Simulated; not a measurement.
Mn on the Cu site (Mn_Cu) in fcc Cu (start: the Cu site; 32-site cell, 6×6×6 shifted sampling), host crystal and elements as references (Δμ(Cu) = 0.00 eV, Δμ(Mn) = 0.00 eV; Mn taken from its element as an fcc-type layered antiferromagnet, not the stable α-Mn, since no compound that bounds it was computed at this level; only phases computed here count, gases as isolated molecules at 0 K). The numbers are results of PBE, PAW (plane waves to 420 eV), not measurements. In charge state 0 (moment 4.0 μB) the formation energy is 0.39 eV. The crystal has 8.36 × 10^22 Cu sites per cm³.

Question: Estimate the equilibrium concentration at 1100 K in the dilute limit, leaving out vibrational entropy and degeneracy.

Answer: kT = 0.0948 eV; c = N exp(−E_f / kT) = 8.36 × 10^22 × exp(−4.1) ≈ 1 × 10^21 cm^-3. An error of 0.2 eV in E_f moves this by a factor of 8. Real fcc Cu dissolves far more Mn at this temperature, so the estimate is too low.
